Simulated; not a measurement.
Worked example: self-consistent single point of Sn (R-3m, 2 atoms in the cell) in the unnamed code.

Level of theory: PBE (plane waves, PAW; the unnamed code).

The change in words: lattice scaled by 0.98; basis.ecutrho_ratio: default → 8. Reference geometry:
```
CELL_PARAMETERS angstrom
      0.00000     3.25423     3.25423
      3.25423     0.00000     3.25423
      3.25423     3.25423     0.00000
ATOMIC_POSITIONS crystal
  Sn 0.00443 0.00443 0.00443
  Sn 0.25000 0.25000 0.25000
```

Reference input (self-consistent single point, DFT, PBE, plane waves, default PAW files): basis.ecutwfc = 420 eV; kpoints.mp_grid.grid = 7 7 7; hamiltonian.xc = pbe; hamiltonian.pseudopotentials = {kind: paw} (the program's default PAW files); scf.occupations.method = fermi_dirac; scf.occupations.width = 0.02 eV. This run's input differs from it in these lines:

Unnamed-code input:
```diff
@@ -3,5 +3,5 @@
   lattice:
-    - [0.000000, 3.254234, 3.254234]
-    - [3.254234, 0.000000, 3.254234]
-    - [3.254234, 3.254234, 0.000000]
+    - [0.000000, 3.189149, 3.189149]
+    - [3.189149, 0.000000, 3.189149]
+    - [3.189149, 3.189149, 0.000000]
   atoms:
@@ -11,2 +11,3 @@
   ecutwfc: 420.0
+  ecutrho_ratio: 8
 kpoints:
```

Output, abridged:

```
SCF iter   1: F=—  HF=-12048.246871 eV  |F-HF|=—  |Δ(HF+E_count)|=         —  Δρ=6.75e-4  dr2=1.63e-4  ethr=1.77e-3  ⟨swp⟩=6.1  Hψ=4307  notcnv=0
all-band conjugate gradients solve this SCF's bands
preconditioner: auto → none
SCF iter   2: F=—  HF=-12048.245745 eV  |F-HF|=—  |Δ(HF+E_count)|=   1.13e-3  Δρ=4.60e-4  dr2=1.11e-4  ethr=5.83e-7  ⟨swp⟩=2.1  Hψ=1916  notcnv=0
SCF iter   3: F=—  HF=-12048.245745 eV  |F-HF|=—  |Δ(HF+E_count)|=   4.20e-7  Δρ=2.54e-4  dr2=3.06e-5  ethr=3.95e-7  ⟨swp⟩=2.0  Hψ=1409  notcnv=0
SCF iter   4: F=—  HF=-12048.245803 eV  |F-HF|=—  |Δ(HF+E_count)|=   5.72e-5  Δρ=9.94e-5  dr2=3.79e-6  ethr=1.09e-7  ⟨swp⟩=2.0  Hψ=1409  notcnv=0
SCF iter   5: F=—  HF=-12048.245820 eV  |F-HF|=—  |Δ(HF+E_count)|=   1.77e-5  Δρ=8.12e-5  dr2=3.06e-6  ethr=1.35e-8  ⟨swp⟩=2.0  Hψ=969  notcnv=0
SCF iter   6: F=—  HF=-12048.245819 eV  |F-HF|=—  |Δ(HF+E_count)|=   1.63e-6  Δρ=2.19e-5  dr2=2.28e-7  ethr=1.09e-8  ⟨swp⟩=2.0  Hψ=1315  notcnv=0
SCF iter   7: F=-12048.245818 eV  HF=-12048.245818 eV  |F-HF|=3.22e-9  |Δ(HF+E_count)|=   1.24e-7  Δρ=2.91e-6  dr2=3.89e-9  ethr=3.57e-10  ⟨swp⟩=5.2  Hψ=3091  notcnv=0
SCF 1 converged in 7 iterations: F = -12048.245818 eV  dr2 = 3.89e-9
Free energy (F): -12048.245818 eV
Internal energy: -12048.245499 eV  (E = F + TS)
E sigma→0 (E₀):  -12048.245659 eV
Entropy (-TS):   -0.000320 eV (-0.160 meV/atom)
Fermi energy:    8.581209 eV
--- Forces (eV/Å), atoms counted from 1 ---
  atom   1  Sn    -0.27574164    -0.27574164    -0.27574164
  atom   2  Sn     0.27574164     0.27574164     0.27574164
--- Stress (GPa, compression-positive) ---
        6.288608       0.866115       0.866115
        0.866115       6.288608       0.866115
        0.866115       0.866115       6.288608
  P = ⅓ Tr σ = 6.2886 GPa (62.886 kbar)
  The stress holds the Pulay correction. Without it, at fixed plane waves, as pw.x and ABINIT print it: P = 6.2571 GPa
```

The run converged in 7 iterations. Against the reference run the free energy rises by 56.6 meV/atom, the pressure goes from 2.85 to 6.29 GPa and the largest force goes from 0.424 to 0.478 eV/Å.

The starting cell has typed, rounded lattice constants, without a prior relaxation at this level. Its lattice was rescaled by up to half a per cent. One atom was moved a little off its site on purpose. For this run, on top of that: lattice scaled by 0.98. The unnamed code's pressure includes its estimate of the finite-basis (Pulay) stress.
